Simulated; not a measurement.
CsCl-type TlI (high-temperature phase) was calculated with PBE0 (plane waves, PAW).

Numerical settings: plane-wave cutoff 460 eV, 6×6×6 k mesh, Fermi–Dirac smearing 0.01 eV, scalar-relativistic PAW data made under PBE.

Cell (relaxed at this level):

```
CELL_PARAMETERS angstrom
      4.26287     0.00000     0.00000
      0.00000     4.26287     0.00000
      0.00000     0.00000     4.26287
ATOMIC_POSITIONS crystal
  Tl 0.00000 0.00000 0.00000
  I  0.50000 0.50000 0.50000
```

Q: What does this level give for the band gap, pressure derivative B′ of the bulk modulus, direct gap at Γ, bulk modulus and smallest direct gap on the k points sampled?

A: 
* **band gap**: 3.07 eV
* **pressure derivative B′ of the bulk modulus**: 5.3
* **direct gap at Γ**: 8.37 eV
* **bulk modulus**: 17.6 GPa
* **smallest direct gap on the k points sampled**: 3.32 eV

Spin–orbit coupling is not included; with these elements it can move the gap by several tenths of an eV or more.

Cost on a shared machine: very roughly 19 core-minutes.

The program is a first-principles code.
